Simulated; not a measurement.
System: antifluorite K2Te. Method: PBE-D3(BJ) (plane waves, PAW).

Run with plane-wave cutoff 500 eV, scalar-relativistic PAW data made under PBE.

Computed at the level's own relaxed cell.

Estimate the volume per atom and lattice constant a that the calculation returns.


- volume per atom: 43.93 Å³/atom
- lattice constant a: 8.078 Å

Note: the relaxation could not lower the start's symmetry, so the cell can be a saddle point above a distorted one.

Spin–orbit coupling is not included.

The computed numbers hold no vibrational or temperature effects.

The result took about 28 core-seconds (a rough figure).
